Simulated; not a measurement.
# Na2S: energy against strain

Na2S (antifluorite, Fm-3m, 22.900 Å³/atom at rest) under an equal strain ε in the (111) plane with the normal axis free, as in a coherent film. PBEsol in a plane-wave DFT program (PAW, default set), 420 eV, 9×9×9 Γ-centred mesh, Fermi-Dirac smearing 0.05 eV; ions are relaxed within the symmetry of each cell.

Here s stands for strain and y for E less E0.

```
strain (%)  E less E0 (meV/atom)
----------  --------------------
-2.50                          ?
-1.25                       1.37
-0.83                       0.60
-0.42                       0.15
0.00                        0.00
0.42                        0.14
0.83                        0.56
1.25                        1.27
```

Q: Fit y against s with a parabola, and predict the withheld value at s = -2.50.

A: Least squares gives y = -0.003 - 0.0334·s + 0.8465·s². Residuals (row less fit): 0.009, -0.008, -0.010, 0.003, 0.008, 0.008, -0.008; standard error 0.010 (degrees of freedom: 4). Twice the quadratic coefficient over the volume, 2 × 0.8465 meV × 10⁴ × 0.1602 / 22.900 Å³, is twice the biaxial elastic modulus of this plane = 118 ± 0.9 GPa. At the withheld row, y = -0.003 - 0.0334 × (-2.50) + 0.8465 × (-2.50)² = 5.371 meV/atom. The calculation gives 5.62 meV/atom, 0.249 meV/atom above the prediction (4.4 % of the range of y in the table). The row lies outside the fitted rows, so this is an extrapolation. From the scatter of the fitted rows alone, a prediction at this place has a standard error of 0.040 meV/atom, so the miss is 6.2 times that.

One order more, fitted to all 13 runs of the series, follows each within 0.01, so the miss is the next term of a smooth law. Rows are the converged runs of the series near zero and its far end; series whose fitted rows scatter by over a few per cent of the range, as at a crossing or softening among them, aren't shown in this form. Most that stay on the fit to the last digits aren't either.
